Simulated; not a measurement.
Adsorption energy and surface dipole of F on the 1x1 (101) surface of tetragonal ZrO2 (a metastable polymorph) (cut with top plane O), one in a 2x1 cell, started at the site 'bridge O-O (span 4.1 Å)', worked from the runs' numbers; total energies count from the potentials' own zero.

Host crystal: tetragonal ZrO2, with a band gap (PBE, scalar-relativistic without spin-orbit coupling).

Method: PBE (plane waves to 420 eV, PAW).

Model: 37-atom slab, 7.6 Å thick at the start under the adsorbate (thin: gaps and levels are the slab's own), 3x3x1 mesh, Fermi-Dirac 0.01 eV, dipole correction, 16 atoms held, the rest relaxed; no symmetry held; spin-polarised, ending with about 1.0 μB a cell; orders that need a larger cell were not tried, no spin-orbit, no U, no dispersion correction. At the end it is bonded to Zr. In PBE it is, or lies within 0.03 eV of, the lowest of the starts that converged.

```json
[
 {"quantity": "slab with the adsorbate", "value": "-64688.565 eV"},
 {"quantity": "clean slab, same cell and mesh", "value": "-63881.118 eV"},
 {"quantity": "reference, ½ F2(g)", "value": "-805.593 eV"},
 {"quantity": "area of the cell", "value": "46.38 Å²"},
 {"quantity": "change of the step from the bottom to the top vacuum level", "value": "0.730 eV"}
]
```

Task: What is the adsorption energy against this reference?

Result: E(slab + adsorbate) − E(slab) − E(reference) = -1.85 eV, so in this state the adsorbate is more stable than in the reference, at a coverage of 2.16 a nm².

Task: What dipole does adsorption add to the slab along the outward normal (Helmholtz relation, ε₀ = 0.005526 e/(V·Å))?

Result: p = −ε₀·A·ΔV = -0.187 e·Å = -0.90 D; its negative end points to the vacuum, which raises the vacuum level.
